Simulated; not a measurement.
## How the smallest direct gap on the k points sampled of wurtzite BN (high-pressure phase) moves with the method

No measured value is used here.

```csv
level (code),value (eV),cell (Å³/atom)
LDA,8.23,5.85
PBE,8.36,5.85
PBE-D3(BJ),8.31,5.88
r²SCAN+rVV10,___,5.88
LC-ωPBE,___,5.80
Hartree–Fock,18.69,5.85
G0W0@PBE,10.58,5.91
```

Q: Fill in the missing entries.

A: 
- r²SCAN+rVV10, value (eV): 8.99
- LC-ωPBE, value (eV): 15.74

At these levels the smallest gap is indirect and lower: LDA 4.99, PBE 5.22, PBE-D3(BJ) 5.20, r²SCAN+rVV10 5.69, LC-ωPBE 11.82, Hartree–Fock 14.46, G0W0@PBE 7.22 eV. Computed values are for a static lattice.  G0W0@PBE: the correction to the complete basis was taken at k points off the band edges. LDA, PBE and Hartree–Fock values are at one published cell, G0W0@PBE at another, slightly larger one; PBE-D3(BJ) at the level's own equilibrium cell; r²SCAN+rVV10 at the level's own relaxed cell; LC-ωPBE at the level's own relaxed cell. Cutoffs and k meshes differ between the levels. The program's density-functional and Hartree–Fock values are scalar-relativistic unless marked +SOC, with PAW data made under PBE.
